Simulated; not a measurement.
## The (100) surface of bcc Fe, ferromagnetic in its 1x1 cell

Calculation: PBE (plane waves to 420 eV, PAW).

Slab: 6 atoms, 7.1 Å thick at the start (thin: gaps and levels are the slab's own); k 10x10x1, smearing 0.1 eV, dipole-corrected; all atoms relaxed; held to the start's symmetry, so lower structures may exist; spin-polarised, no spin-orbit, no U.

work function of the top face: 3.93 eV
energy released by relaxation: 0.011 eV
magnetic moment of the cell: 15.37 μB
cost: very roughly 4 core-minutes
